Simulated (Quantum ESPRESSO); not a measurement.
A relaxation of the atoms of TiPt (P4mm, 2 atoms in the cell) with Quantum ESPRESSO.

Method: LDA (PZ), GBRV 1.5 ultrasoft (LDA) pseudopotentials (plane waves; Quantum ESPRESSO).

Input:

```fortran
&CONTROL
    calculation = 'relax'
    prefix = 'scf'
    outdir = './tmp/'
    pseudo_dir = './'
    forc_conv_thr = 1.9e-03
/
&SYSTEM
    ibrav = 6
    A = 3.195196000
    C = 3.195196000
    nat = 2
    ntyp = 2
    ecutwfc = 50
    ecutrho = 400
    occupations = 'smearing'
    smearing = 'fd'
    degauss = 0.0073499
/
&ELECTRONS
    conv_thr = 1.0e-11
    mixing_beta = 0.3
/
&IONS
/
ATOMIC_SPECIES
Ti    47.8670  ti_lda_v1.4.uspp.F.UPF
Pt   195.0840  pt_lda_v1.4.uspp.F.UPF
ATOMIC_POSITIONS {angstrom}
Ti    1.597598000    1.597598000    1.747596476
Pt    0.000000000    0.000000000    0.000000000
K_POINTS {automatic}
7 7 7  0 0 0
```

Output (repeated stretches shortened):

```
     Self-consistent Calculation

     iteration #  1     ecut=    50.00 Ry     beta= 0.30

     negative rho (up, down):  1.767E-01 0.000E+00

     total energy              =    -325.31695118 Ry
     estimated scf accuracy    <      13.92916001 Ry

     iteration #  2     ecut=    50.00 Ry     beta= 0.30

     negative rho (up, down):  1.785E-01 0.000E+00

     total energy              =    -330.39172797 Ry
     estimated scf accuracy    <       5.74195856 Ry

     iteration #  3     ecut=    50.00 Ry     beta= 0.30

     negative rho (up, down):  1.770E-01 0.000E+00

     total energy              =    -329.55376293 Ry
     estimated scf accuracy    <       1.98315545 Ry

   [... 17 blocks of this kind left out ...]

     iteration # 21     ecut=    50.00 Ry     beta= 0.30

     negative rho (up, down):  1.731E-01 0.000E+00

     total energy              =    -330.15637135 Ry
     estimated scf accuracy    <          1.2E-11 Ry

     iteration # 22     ecut=    50.00 Ry     beta= 0.30

     negative rho (up, down):  1.731E-01 0.000E+00
     End of self-consistent calculation

     the Fermi energy is    17.5334 ev

!    total energy              =    -330.15637135 Ry
     estimated scf accuracy    <          7.5E-14 Ry
     smearing contrib. (-TS)   =      -0.00623751 Ry
     internal energy E=F+TS    =    -330.15013385 Ry

     convergence has been achieved in  22 iterations

     negative rho (up, down):  1.731E-01 0.000E+00

     Forces acting on atoms (cartesian axes, Ry/au):

     atom    1 type  1   force =     0.00000000    0.00000000   -0.01011258
     atom    2 type  2   force =     0.00000000    0.00000000    0.01011258

     Total force =     0.014301     Total SCF correction =     0.000000

     BFGS Geometry Optimization
     Energy error            =      2.0E-04 Ry
     Gradient error          =      1.0E-02 Ry/Bohr

   [... lines left out ...]
     the Fermi energy is    17.5361 ev
!    total energy              =    -330.15765873 Ry
     Total force =     0.000436     Total SCF correction =     0.000002
     bfgs converged in   7 scf cycles and   6 bfgs steps
   [... lines left out ...]
     (criteria: energy <  1.0E-04 Ry, force <  1.9E-03 Ry/Bohr)

     End of BFGS Geometry Optimization

     Final energy             =    -330.1576587327 Ry

     File ./tmp/scf.bfgs deleted, as requested
Begin final coordinates

ATOMIC_POSITIONS (angstrom)
Ti               1.5975980000        1.5975980000        1.6755317898
Pt               0.0000000000        0.0000000000        0.0720646862
End final coordinates

   JOB DONE.
```

The run converged.  The full log also holds: “WARNING: bfgs curvature condition failed, Theta= 0.882”.

Summary of the result:
Free energy E − TS: -4492.0238 eV
Fermi level (on the code's own zero): 17.54 eV
Largest force (vector length): 0.008 eV/Å
Relaxation steps: 6

The starting cell comes from a database of computed structures (which also holds hypothetical and non-ambient phases and stackings), without a prior relaxation at this level. Its lattice was rescaled by up to half a per cent. For this run, on top of that: one atom moved by 0.15 angstrom. Spin polarisation is off. The relaxation keeps the symmetry of its start, so its end need not be a minimum.

Cost on one core of a shared machine: roughly 2 min.
